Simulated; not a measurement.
Reference: monolayer Sb, PBE, rigid bands (plane waves, PAW, scalar-relativistic); axes and stresses refer to this cell.

```xyz
2
Lattice="4.1217 0.0000 0.0000 -2.0608 3.5695 0.0000 0.0000 0.0000 17.4065" Properties=species:S:1:pos:R:3 pbc="T T T"
Sb     2.0608     1.1898     9.5204
Sb     0.0000     2.3797     7.8861
```

* **band gap**: 1.29 eV
* **electron conductivity mass**: 0.23 mₑ
* **hole conductivity mass**: 0.27 mₑ

Q: After one change the values are band gap 1.08 eV; electron conductivity mass 0.093 mₑ; hole conductivity mass 3.8 mₑ. What was changed between the two runs?
(A) biaxial strain -1 %
(B) biaxial strain +5 %
(C) biaxial strain +1 %
(D) biaxial strain +2 %

A: B, biaxial strain +5 %

Masses are for dilute carriers at 300 K, harmonic means over directions unless an axis is named. Spin-orbit coupling is left out unless a row names it; without it the gap and masses of crystals with these elements can be far off. The structure type is held under load, also where the real crystal would transform.
